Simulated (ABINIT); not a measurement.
Worked example: self-consistent single point of SnTe (I4mm, 2 atoms in the cell) in ABINIT.

Method of the run: PBEsol, PAW (JTH v2.0 PBE PAW, files made for PBE) (plane waves; ABINIT).

The change in words: lattice scaled by 0.98; pseudos: [Sn.upf, Te.upf] → [Sn.GGA_PBE-JTH.xml, Te.GGA_PBE-JTH.xml]; ecut: 41 Ha → 11 Ha; nband: 21 → 15; potentials: PseudoDojo nc-sr-04 PBEsol standard → JTH v2.0 PBE PAW; pawecutdg: default → 22 Ha; pawxcdev: default → 0. Reference geometry:
```yaml
crystal:
  lattice:
    - [0.00000, 3.14420, 3.14420]
    - [3.14420, 0.00000, 3.14420]
    - [3.14420, 3.14420, 0.00000]
  atoms:
    - { symbol: Sn, position: [0.00795, 0.00795, 0.99205] }
    - { symbol: Te, position: [0.50000, 0.50000, 0.50000] }
```

Reference input (self-consistent single point, DFT, PBEsol, plane waves, norm-conserving pseudopotentials (PseudoDojo nc-sr-04 PBEsol standard)): pseudos = [Sn.upf, Te.upf]; ecut = 41 Ha; ixc = -116133; occopt = 3; tsmear = 0.00036749 Ha; ngkpt = 3 3 3; nshiftk = 1; shiftk = 0 0 0; potentials = PseudoDojo nc-sr-04 PBEsol standard; nband = 21; kptopt = 1; nstep = 50. This run's input differs from it in these lines:

```diff
@@ -1,9 +1,9 @@
-# SnTe, PseudoDojo nc-sr-04 PBEsol standard
+# SnTe, JTH v2.0 PBE PAW
 pp_dirpath "./"
-pseudos "Sn.upf, Te.upf"
-acell 4.4465702828 4.4465702828 4.4465702828 Angstrom
+pseudos "Sn.GGA_PBE-JTH.xml, Te.GGA_PBE-JTH.xml"
+acell 4.3576388772 4.3576388772 4.3576388772 Angstrom
 rprim
-         0.0000000000    0.7071067812    0.7071067812
-         0.7071067812    0.0000000000    0.7071067812
-         0.7071067812    0.7071067812    0.0000000000
+        -0.0000000000    0.7071067812    0.7071067812
+         0.7071067812   -0.0000000000    0.7071067812
+         0.7071067812    0.7071067812   -0.0000000000
 natom 2
@@ -15,3 +15,5 @@
          0.5000000000    0.5000000000    0.5000000000
-ecut 41
+ecut 11
+pawecutdg 22
+pawxcdev 0
 ixc -116133
@@ -19,3 +21,3 @@
 tsmear 0.00036749
-nband 21
+nband 15
 kptopt 1
```

Its files differ too (potentials: PseudoDojo nc-sr-04 PBEsol standard → JTH v2.0 PBE PAW).

Output, abridged:

```
--- !BeginCycle
solver: {iscf: 17, nstep: 50, nline: 4, wfoptalg: 10, }
tolerances: {tolvrs: 1.00E-12, }
...

     iter   Etot(hartree)      deltaE(h)  residm     nres2
 ETOT  1  -77.961971449563    -7.796E+01 1.843E-01 4.664E-01
 ETOT  2  -78.055382747136    -9.341E-02 1.635E-02 4.862E-02
 ETOT  3  -78.055064664411     3.181E-04 9.085E-04 8.256E-03
 ETOT  4  -78.055032257779     3.241E-05 3.835E-04 3.411E-04
 ETOT  5  -78.055031975353     2.824E-07 1.323E-04 1.919E-05
   [... 3 lines left out ...]
 ETOT  9  -78.055032170613    -5.397E-11 2.321E-05 2.793E-10
 ETOT 10  -78.055032170619    -5.684E-12 1.363E-05 1.850E-11
 ETOT 11  -78.055032170623    -4.206E-12 9.876E-06 1.604E-12
 ETOT 12  -78.055032170623    -4.547E-13 5.905E-06 1.631E-13
 At SCF step   12       nres2   =  1.63E-13 < tolvrs=  1.00E-12 =>converged.

 Cartesian components of stress tensor (hartree/bohr^3)
  sigma(1 1)=  3.09792555E-04  sigma(3 2)=  0.00000000E+00
  sigma(2 2)=  3.09792555E-04  sigma(3 1)=  0.00000000E+00
  sigma(3 3)=  3.06537816E-04  sigma(2 1)=  0.00000000E+00

 ----iterations are completed or convergence reached----

 reduced coordinates (array xred) for    2 atoms
       0.007951000000      0.007951000000      0.992049000000
       0.500000000000      0.500000000000      0.500000000000
 cartesian forces (eV/Angstrom) at end:
    1     -0.00000000000000     0.00000000000000     0.01238433447434
    2      0.00000000000000    -0.00000000000000    -0.01238433447434
 frms,max,avg= 7.1500988E-03 1.2384334E-02   0.000E+00  0.000E+00  2.057E-03 e/A
   [... lines left out ...]
 Fermi (or HOMO) energy (hartree) =  -0.01917   Average Vxc (hartree)=  -0.36631
 Fermi (or HOMO) energy (eV) =  -0.52152   Average Vxc (eV)=  -9.96777
   [... lines left out ...]
'-kT*entropy'       :  3.13595454118605E-16
total_energy        : -7.80550322246502E+01
total_energy_eV     : -2.12398544406963E+03
...

-Cartesian components of stress tensor (GPa)         [Pressure= -9.0825E+00 GPa]
- sigma(1 1)=  9.11441011E+00  sigma(3 2)=  0.00000000E+00
- sigma(2 2)=  9.11441011E+00  sigma(3 1)=  0.00000000E+00
- sigma(3 3)=  9.01865239E+00  sigma(2 1)=  0.00000000E+00

 Calculation completed.
```

The run converged in 12 iterations. Against the reference run the pressure goes from -0.11 to -9.08 GPa, the largest force goes from 0.034 to 0.012 eV/Å and the gap on the mesh goes from 1.563 to 1.432 eV. The negative pressure isn't physical: a compressed cell should push outwards, and the 11 Ha cutoff is too low for the stress (Pulay stress). The changes also mix the effects of lattice, potentials and cutoff. Both gaps are far too large for SnTe, as the Γ-centred 3×3×3 mesh misses the L point, near which the band edges lie.

The starting cell has typed, rounded lattice constants, without a prior relaxation at this level. Its lattice was rescaled by up to half a per cent. One atom was moved a little off its rock-salt site on purpose, which lowers the symmetry to I4mm. For this run, on top of that: lattice scaled by 0.98. Spin-orbit coupling is off. The potentials were made for another functional than the one used.
